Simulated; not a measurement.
## Response to strain in NaCl

The parent structure is NaCl in the rock salt structure (space group Fm-3m, No. 225; a = 5.6955 Å). Axes: x, y, z lie along the cube axes.

Strains are applied to the cell and any free atomic positions relax; under biaxial strain the out-of-plane vector relaxes too.

Computed with PBE (plane waves to 420 eV, PAW, spin-orbit coupling left out).

| biaxial strain, plane normal [001], relaxed out of plane (%) | band gap (eV) |
|---|---|
| 0 | 5.00 |
| 0.52 | ? |
| 0.99 | 4.94 |
| 3.98 | 4.77 |

Q: Fit E_g = E₀ + Dε (ε in %) to the rows shown and predict the withheld row.

A: Least squares on the printed values gives E₀ = 5.00 eV, D = -57.6 meV per % of strain (largest residual 0.00 eV); this predicts 4.97 eV, and the run gives 4.97 eV, in agreement.

Stability against distortions was not tested.

The program is a quantum-chemistry and plane-wave code.
